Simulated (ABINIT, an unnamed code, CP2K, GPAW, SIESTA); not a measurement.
**Code comparison for K2S (Fm-3m, 3 atoms in the cell)**

Band-structure calculation.

```
CELL_PARAMETERS angstrom
      0.00000     3.67654     3.67654
      3.67654     0.00000     3.67654
      3.67654     3.67654     0.00000
ATOMIC_POSITIONS crystal
  K  0.75000 0.75000 0.75000
  K  0.25000 0.25000 0.25000
  S  0.00000 0.00000 0.00000
```

Shared settings, as the unnamed code writes them: kpoints.mp_grid.grid = 4 4 4; scf.occupations.method = fermi_dirac; scf.occupations.width = 0.01 eV. Potentials and cutoffs stand in the table.

```json
[
 {"code": "CP2K", "model": "PBE, GPW, DZVP-MOLOPT-SR-GTH basis, GTH-PBE potentials (GTH_POTENTIALS)", "gap along the path (eV)": "2.52", "smallest direct gap (eV)": "2.75", "cutoff": "grid 500 Ry"},
 {"code": "unnamed code", "model": "PBE, default PAW files", "gap along the path (eV)": "2.44", "smallest direct gap (eV)": "2.65", "cutoff": "default"},
 {"code": "GPAW", "model": "PBE, GPAW PAW datasets PBE (gpaw-data 1.0.1)", "gap along the path (eV)": "2.44", "smallest direct gap (eV)": "2.65", "cutoff": "550 eV"},
 {"code": "ABINIT", "model": "PBE, PAW (JTH v2.0 PBE PAW)", "gap along the path (eV)": "2.43", "smallest direct gap (eV)": "2.65", "cutoff": "571 eV"},
 {"code": "SIESTA", "model": "GGA PBE, numerical atomic orbitals TZP, PseudoDojo PBE standard norm-conserving potentials (rewritten from UPF to PSML)", "gap along the path (eV)": "2.16", "smallest direct gap (eV)": "2.18", "cutoff": "grid 300 Ry"}
]
```

The spread over the programs that give each value: gap along the path within 0.36 eV; smallest direct gap within 0.57 eV.

CP2K and SIESTA use small atom-centred bases, whose incompleteness enters pressures, forces and empty levels differently from a plane-wave cutoff.

In the gap along the path, SIESTA stands apart from the plane-wave programs.

The starting cell comes from a database of computed structures (which also holds hypothetical and non-ambient phases and stackings), without a prior relaxation at this level. Its lattice was rescaled by a random factor within 2.5 % of one.

Left out of this page: Quantum ESPRESSO, Elk and FLEUR (not drawn, or without a comparable value).

Keys are those of the unnamed code.
